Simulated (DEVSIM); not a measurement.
System: TiN/SiO2/n-Si capacitor, at 400 K.

```tsv
layer (left to right)	material	thickness (nm)	Nd (cm⁻³)
1	SiO2	49.0	-
2	Si	3500	2.7e16
```

Metal gate on the left, work function 4.7 eV. Fixed charge at the semiconductor interface -3.4e10 cm⁻² (in units of +e); interface traps 2.5e11 cm⁻² eV⁻¹, uniform in energy, neutral level at 0.5 of the gap above the valence band.

This is a model device: material constants are rounded textbook-type values typed into the input, and sizes, dopings and lifetimes were drawn at random. Values at 300 K; Nc and Nv go as T^1.5, mobilities as T to minus their exponent, the gap by Varshni's rule with the affinity fixed.

```tsv
parameter	SiO2	Si
gap (eV)	9	1.124
affinity (eV)	0.9	4.05
permittivity	3.9	11.7
Nc (cm⁻³)	-	2.86e19
Nv (cm⁻³)	-	3.1e19
Varshni α (eV/K)	-	0.000473
Varshni β (K)	-	636
```

DEVSIM, 1D Poisson equation in equilibrium, Boltzmann statistics, complete ionisation; no quantum confinement or tunnelling. Metal contacts follow the ideal Schottky-Mott rule: no Fermi-level pinning, no interface dipoles.

The interface trap density was swept, all else fixed.

```csv
interface trap density (cm^-2 eV^-1),flat-band voltage (V),minimum of the low-frequency capacitance (μF/cm²)
0,0.47,0.0366
1e10,0.48,0.0370
1e11,0.54,0.0398
2.5e11,0.64,0.0436
3e11,0.67,___
1e12,1.14,0.0542
2e12,1.81,0.0598
```

Problem. Complete the blanks.

Solution. 
- 3e11, minimum of the low-frequency capacitance (μF/cm²): 0.0447
